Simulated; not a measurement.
# What Te → Re does to SnTe

Consider SnTe in the rock salt structure (space group Fm-3m, No. 225; a = 6.2889 Å).

Now apply this change: full substitution Te → Re; the structure is relaxed again.

All numbers come from Kohn–Sham DFT with the PBEsol functional, run with PAW and 420 eV plane waves, spin-orbit coupling left out, earlier PAW set. Settings: 15×15×15 k-points, 0.05 eV Fermi–Dirac smearing, for the changed cell.

| quantity | base | changed | shift |
|---|---|---|---|
| volume per atom | 31.09 Å³ | 19.69 Å³ | -11.405 Å³ |
| density | 6.58 g/cm³ | 12.86 g/cm³ | +6.28 g/cm³ |
| lattice parameter a | 11.884 bohr | 10.205 bohr | -1.679 bohr |
| space group | Fm-3m (No. 225) | Fm-3m (No. 225) | – |
| shortest interatomic distance | 5.942 bohr | 5.103 bohr | -0.8396 bohr |
| band gap (uncertain: the edges found look like a band crossing or inverted bands; the base alone) | 0.16 eV | zero | – |

With Te present, leaving out spin-orbit coupling can change the band edges. No phonon test of stability was made. As relaxed here, ReSn is a hypothetical phase, not in the database extracts checked. The final runs are not spin-polarised. An odd electron count without spin: ReSn. ReSn has a high density of states at the Fermi level and may be magnetic at this level. The zero or small gap of SnTe can change with the level of theory.
